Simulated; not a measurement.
Consider GaN in the zinc blende structure (space group F-43m, No. 216).

```
CELL_PARAMETERS angstrom
      0.00000     2.27425     2.27425
      2.27425     0.00000     2.27425
      2.27425     2.27425     0.00000
ATOMIC_POSITIONS crystal
  Ga 0.00000 0.00000 0.00000
  N  0.25000 0.25000 0.25000
```

Cartesian axes are those of the cell as printed.

All numbers come from PBE, PAW, 420 eV (no SOC).

Strains are applied to the cell and any free atomic positions relax.

One change was made to it. Results:

| quantity | base | after |
|---|---|---|
| valence-band top at Γ (three highest levels, from the VBM) | 0.00, 0.00, 0.00 eV | 0.00, 0.00, -0.02 eV |
| band gap | 1.54 eV | 1.50 eV |
| pressure (mean of the normal stresses, compression positive) | 0.00 GPa | -0.85 GPa |

Task: Which of these changes matches the shifts?
A. uniaxial strain ε_zz = −2.00 %
B. uniaxial strain ε_zz = +0.50 %
C. uniaxial strain ε_zz = +1.50 %

Result: B, uniaxial strain ε_zz = +0.50 %. For comparison, the band gap in the other runs: uniaxial strain ε_zz = +1.50 % gives 1.42 eV; uniaxial strain ε_zz = −2.00 % gives 1.61 eV.

Stability against distortions was not tested. This is not the structure that GaN has at room temperature and ambient pressure.
